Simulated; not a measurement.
# NH3 on the 1x1 (110) surface of bcc Ta, one in a 2x2 cell, started at the site 'top Ta'

These are r2SCAN, at the PBE geometry (plane waves to 500 eV, PAW) values and carry that method's errors.

Model: 20-atom slab, 6.8 Å thick at the start under the adsorbate (thin: gaps and levels are the slab's own), 5x5x1 mesh, Fermi-Dirac 0.1 eV, dipole correction, single point; no symmetry held, on the structure that PBE left; no spin, no spin-orbit, no U, no dispersion correction. At the end it is bonded to Ta. In PBE it is, or lies within 0.03 eV of, the lowest of the starts that converged; the order may differ at this level.

- adsorption energy against NH3(g) at the same level = -0.90 eV
- work function of the top face = 2.58 eV
- change of the work function = -2.30 eV
- change of the step from the bottom to the top vacuum level, against the clean slab = -2.27 eV
- height of the binding atom over the mean of the host atoms within 0.3 Å of the top one = 2.507 Å
- nearest host atoms of the binding atom = Ta at 2.32 Å, Ta at 3.85 Å, Ta at 3.85 Å
- cost = roughly 4 core-minutes

A negative adsorption energy means that the adsorbate is more stable on the surface than in its reference.
